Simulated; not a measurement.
A periodic model of amorphous Si48Ge24:

```xyz
72
Lattice="12.5898 0.2326 0.4147 0.2326 10.9853 0.1873 0.4147 0.1873 11.2159" Properties=species:S:1:pos:R:3 pbc="T T T"
Si     3.9301     7.0950     6.8569
Si     1.4111     3.2781     2.8036
Si     4.2690     0.6427     1.3941
Si     6.6190     6.1203     3.4685
Si    11.0123     2.0326     2.5776
Si     3.5606     4.0290    11.1262
Si     1.0800     4.9465     7.1413
Si     4.3145     8.8610    10.4945
Si     8.4479     4.4263     9.6283
Si     4.6857     4.8143     9.2558
Si    12.3519     3.6462     8.8233
Si     4.7572     1.4470     8.9043
Si    12.9151     8.5689    11.3962
Si     9.4877     2.3749     6.2850
Si     3.1712     5.8845     4.8980
Si     8.2397     8.8689     0.5410
Si     0.3977     2.2005     4.6690
Si     9.7170     7.7909     8.1449
Si     2.7668    10.4719     0.4418
Si    10.2148     6.9727     3.2765
Si     7.6773     5.5725     5.6326
Si    11.2954     5.7019     4.9570
Si     1.5602     5.6693     2.9229
Si     9.1259     9.3623     6.3795
Si     2.7365     5.9487     8.4986
Si     9.6830     9.1744     4.0049
Si     2.5669     1.2739     9.7624
Si     5.1118     9.5254     5.0199
Si    10.4395    11.2277     6.9751
Si    10.8533     3.3637     4.6438
Si     0.7323     6.5379     5.3620
Si     6.7729     9.1388     6.6479
Si     7.8133     6.6028     8.9161
Si     4.6464     7.5076     1.3133
Si     2.8476     5.9930     0.8929
Si     1.8288     2.8409     6.3999
Si     3.5510     2.8029     1.9359
Si    10.0539     3.8025     8.0210
Si     0.5002    10.0452     1.0798
Si     1.0179     1.2539     7.9690
Si     2.3959     7.4489    10.2701
Si    10.6271     2.0048    10.6735
Si     9.8453     5.8180     6.7917
Si     7.0891     6.9346     1.2401
Si     6.3200     6.8562     7.0616
Si     8.2053    10.2672     2.4748
Si     6.1186     1.4124    10.8139
Si    12.2664     1.4594     0.5866
Ge     4.6548     7.5057     3.7735
Ge     5.4690    10.0818     8.5785
Ge     1.2826     3.4063    10.4354
Ge    12.6452    11.0861     5.7604
Ge    10.7113     4.5968    10.6879
Ge     6.0761     2.3629     4.1193
Ge    10.0618    11.1771     9.3853
Ge    12.2624     6.8752     2.0643
Ge     7.6776    10.5683    10.1031
Ge     8.7754     1.4560     1.3989
Ge     8.6291     3.3755     3.1026
Ge     3.8872     3.4462     5.2497
Ge     5.1794     3.2926     7.4541
Ge     5.6479     4.0809     2.3699
Ge    11.6706    10.5853     3.5307
Ge    12.1293     4.2837     1.6721
Ge     5.8469     6.7392    10.2600
Ge     9.1003     5.4813     1.5929
Ge     6.0059    10.9978     3.3584
Ge     7.2665     3.2213     6.1319
Ge    10.7006     8.8725    10.2544
Ge     1.0039     9.8125     7.4275
Ge     6.9607     3.1144     0.3521
Ge     3.5133     9.5095     6.8699
```

All values below come from PBE, scalar-relativistic without spin-orbit coupling (plane waves to 420 eV, PAW).

It comes from a melt-quench run on a machine-learned potential (CHGNet), relaxed afterwards by DFT. The hot cell started wider than the set density and was brought back towards it in steps. It is the lowest in DFT energy of 4 quenches. It is a model cell: composition and starting density were chosen by hand, and all elements were melted together. No dispersion term was used. A short ab initio anneal came between quench and relaxation. Its density started from a set value of 3.17 and ended at 3.32 g/cm³. The quench (nominally 52 K/ps over its main leg) was far faster than any real one, so the model tends to hold more defects than a real film. One small periodic cell is one sample of the glass; other quenches scatter about these values. Volume and shape were free in the relaxation. On a 2×2×2 Γ-centred mesh force components of up to 0.24 eV/Å stay, since the relaxation ran on one k-point at (1/4, 1/4, 1/4).

Cut-offs for bonds: Si-Si 2.70 Å, Si-Ge 2.80 Å, Ge-Ge 2.85 Å.

Question: Give the coordination numbers, mean bond lengths and angles.

Answer: 
- Mean coordination of Si: 4.15 (1 with 3, 40 with 4, 6 with 5, 1 with 6)
- Mean coordination of Ge: 4.12 (1 with 3, 19 with 4, 4 with 5)
- Mean Si-Si bond: 2.391 Å (spread 0.052 Å, 70 counted)
- Mean Si-Ge bond: 2.503 Å (spread 0.090 Å, 59 counted)
- Mean Ge-Ge bond: 2.583 Å (spread 0.072 Å, 20 counted)
- Bond angle at Si: mean 107.4°, spread 17.9°
- Bond angle at Ge: mean 105.7°, spread 20.3°

Question: Which atoms depart from the most common coordination of their element?

Answer: Si5 has 6 (Si48 2.42 Å, Si30 2.46 Å, Ge63 2.59 Å, Ge58 2.59 Å, Ge64 2.67 Å, Ge59 2.79 Å); Si8 has 5 (Si41 2.39 Å, Si19 2.42 Å, Si34 2.46 Å, Ge50 2.55 Å, Ge65 2.63 Å); Si11 has 5 (Si7 2.39 Å, Si38 2.44 Å, Ge51 2.53 Å, Si40 2.54 Å, Ge53 2.66 Å); Si15 has 5 (Si1 2.42 Å, Ge49 2.47 Å, Si23 2.56 Å, Ge60 2.57 Å, Si31 2.57 Å); Si30 has 5 (Si14 2.35 Å, Si17 2.37 Å, Si22 2.40 Å, Si5 2.46 Å, Ge59 2.71 Å); Si31 has 3 (Si7 2.41 Å, Si22 2.43 Å, Si15 2.57 Å; Si23 at 2.72 Å just beyond); Si34 has 5 (Si35 2.39 Å, Ge49 2.46 Å, Si8 2.46 Å, Si44 2.51 Å, Ge65 2.58 Å); Si44 has 5 (Si16 2.36 Å, Si4 2.42 Å, Ge66 2.51 Å, Si34 2.51 Å, Ge65 2.78 Å); Ge50 has 5 (Si12 2.45 Å, Si32 2.51 Å, Si8 2.55 Å, Ge72 2.66 Å, Ge57 2.73 Å); Ge51 has 5 (Si6 2.46 Å, Si48 2.51 Å, Si11 2.53 Å, Ge64 2.57 Å, Si27 2.58 Å); Ge58 has 5 (Si42 2.44 Å, Si46 2.48 Å, Ge59 2.57 Å, Si5 2.59 Å, Ge71 2.67 Å); Ge65 has 5 (Si33 2.39 Å, Si10 2.46 Å, Si34 2.58 Å, Si8 2.63 Å, Si44 2.78 Å); Ge70 has 3 (Ge52 2.51 Å, Si40 2.55 Å, Ge72 2.59 Å).
